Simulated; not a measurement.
```xyz
24
Lattice="4.0777 0.0000 0.0000 0.0000 4.0777 0.0000 0.0000 0.0000 32.9149" Properties=species:S:1:pos:R:3 pbc="T T T"
Si     0.0000     0.0000     0.0204
Si     2.0388     0.0000     1.3240
Si     2.0388     2.0388     2.6330
Si     0.0000     2.0388     3.9405
Si     0.0000     0.0000     5.2468
Si     2.0388     0.0000     6.5531
Si     2.0388     2.0388     7.8584
Si     0.0000     2.0388     9.1647
Si     0.0000     0.0000    10.4710
Si     2.0388     0.0000    11.7785
Si     2.0388     2.0388    13.0875
Si     0.0000     2.0388    14.3911
Ge     0.0000     0.0000    15.7588
Ge     2.0388     0.0000    17.1984
Ge     2.0388     2.0388    18.6328
Ge     0.0000     2.0388    20.0696
Ge     0.0000     0.0000    21.5067
Ge     2.0388     0.0000    22.9445
Ge     2.0388     2.0388    24.3819
Ge     0.0000     2.0388    25.8196
Ge     0.0000     0.0000    27.2568
Ge     2.0388     0.0000    28.6936
Ge     2.0388     2.0388    30.1280
Ge     0.0000     2.0388    31.5676
```

Methods: PBE (plane waves to 420 eV, PAW); r2SCAN (plane waves to 500 eV, PAW); HSE06 with spin-orbit coupling (plane waves to 420 eV, PAW). Geometries and values that name no level are of the first. Values not marked SOC have no spin–orbit coupling; PBE gaps are too small against experiment. Its k-point mesh 8×8×1, Fermi–Dirac width 0.01 eV. HSE06 ran on meshes of its own (4×4×3, 4×4×1); its edges and gaps are taken over the mesh and over extra points off it, mostly where PBE has its edges.

Task: This cell holds two materials in layers. Name them, and give its gap and band alignment.

Result: A (001) superlattice of 6 double layers of Si and 6 of Ge (both in the diamond type), in-plane lattice that of Ge; the cell holds Si12Ge12. Offsets are the edge of Ge less that of Si.
* **strain of bulk Si held on this lattice, in plane and along the normal**: +5.42 %, then -4.19 %
* **PBE gap of the superlattice over the mesh and listed points off it**: under 0.05 eV
* **r2SCAN gap of the superlattice over the mesh and listed points off it**: under 0.05 eV
* **HSE06+SOC gap of the superlattice over the mesh and listed points off it**: 0.16 eV
* **valence offset (HSE06+SOC)**: +0.42 eV
* **conduction offset (HSE06+SOC)**: +0.34 eV
* **alignment (HSE06+SOC)**: type III (broken gap) by the bulk edges of Ge and strained Si; confinement in the thin layers still opens a gap in the superlattice. PBE's lattice of Ge is too large, which overstretches Si and narrows both bulk gaps, and so favours this overlap
